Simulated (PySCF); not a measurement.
PySCF 2.14.0, B3LYP/def2-svp, df: Mg(NMe2)(Cp) (C[N](C)[Mg+].c1cc[cH-]c1), 20 atoms. The geometry is a generated start, not checked to be a minimum at this level.

| Property | Result |
|---|---|
| task | energy |
| method | b3lyp |
| basis | def2-svp |
| two-electron scheme | density fitting |
| mol.max_memory | 3000 MB |
| mf.max_cycle | 100 |
| mf.init_guess | minao (default) |
| mf.DIIS | CDIIS (default) |
| mf.diis_space | 8 (default) |
| mf.conv_tol | 1e-09 (default) |
| mf.grids.level | 3 (default) |
| basis functions | 185 |
| grid points | 239200 |

```xyz
20

Mg    -0.3047    -0.0844     0.0205
N      0.6472     0.6726     1.4524
C      1.0520     2.0592     1.4052
C      1.5911    -0.1089     2.2169
H      1.1395     2.4449     2.4327
H      2.0284     2.2064     0.9117
H      0.3014     2.6468     0.8752
H      2.6039    -0.1059     1.7825
H      1.6652     0.3083     3.2330
H      1.2449    -1.1418     2.2920
C     -0.5279    -1.8626    -1.4465
C     -0.1334    -0.7368    -2.1969
C     -1.1683     0.2154    -2.1270
C     -2.2005    -0.3207    -1.3368
C     -1.8065    -1.6026    -0.9153
H     -0.0204    -2.8177    -1.4266
H      0.7325    -0.6815    -2.8447
H     -1.2253     1.1249    -2.7103
H     -3.1834     0.1106    -1.2034
H     -2.4356    -2.3262    -0.4145
```

One run each on 2 threads, 1 BLAS thread. Values of level_shift (Hartree) tried: 0 (default), 0.1, 0.3, 1.

**Question.** Predict the course of the Fock builds along this series.

**Answer.** Fewest Fock builds, within one of each other: 0 (default) with 12, 0.1 with 13. The count rises to 47 at 1. All converge to one solution.

| level_shift (Hartree) | Fock builds | end |
|---|---|---|
| 0 (default) | 12 | same solution |
| 0.1 | 13 | same solution |
| 0.3 | 20 | same solution |
| 1 | 47 | same solution |
